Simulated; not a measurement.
S on the 1x1 (110) surface of bcc Mo, one in a 1x1 cell, energies for each (7.1 Å²). Energies are against ⅛ S8(g), without zero-point or thermal terms; each row is named by its start.

These are PBE (plane waves to 420 eV, PAW) values and carry that method's errors.

Model: slab of 4 Mo atoms, 6.5 Å thick at the start under the adsorbate (thin: gaps and levels are the slab's own), 12x12x1 mesh, Fermi-Dirac 0.1 eV, dipole correction, 2 atoms held, the rest relaxed; each run with such symmetry as its start has; spin where the adsorbate may keep a moment, no spin-orbit, no U, no dispersion correction.

A negative adsorption energy means that the adsorbate is more stable on the surface than in its reference. Heights count from the host atoms within 0.3 Å of the top one.

| starting site | E_ads (eV) | height (Å) | nearest host atom (Å) | bonded to | Δ work function (eV) | lateral drift (Å) | moment (μB) |
|---|---|---|---|---|---|---|---|
| top Mo | -0.56 | 2.39 | Mo 2.39 | Mo | 0.80 | 0.0 | 0.0 |
| hollow Mo-Mo-Mo | -1.59 | 1.68 | Mo 2.32 | 3 Mo | 0.26 | 0.0 | – |
| bridge Mo-Mo (span 2.7 Å) | -1.05 | 1.92 | Mo 2.36 | 2 Mo | 0.40 | 0.0 | – |
| bridge Mo-Mo (span 3.2 Å) | -0.90 | 1.84 | Mo 2.42 | 4 Mo | -0.11 | 0.0 | – |
